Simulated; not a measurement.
Base system: VPbO3 (space group P4mm, No. 99; a = 3.751 Å, c = 4.732 Å; ferromagnetic).

Level of theory: PBEsol, no spin-orbit coupling.

Before the change:

```
Item                      Value
-------------------  ----------
Largest site moment     0.67 μB
Lattice parameter a  7.089 bohr
```

One thing is altered: full substitution Pb → Re, then cell and atoms are relaxed.

Problem. Estimate the effect on the largest site moment.

Solution. The largest site moment hardly moves (0.67 μB against 0.69 μB).

Problem. Estimate the effect on the lattice parameter a.

Solution. The lattice parameter a drops by 0.8215 bohr to 6.267 bohr.

Other magnetic orders, which the real material may have, were not ruled out. No phonon test of stability was made. As relaxed here, VReO3 is a hypothetical phase, not in the database extracts checked. No Hubbard U is applied, and correlation can decide whether such a compound is a metal.
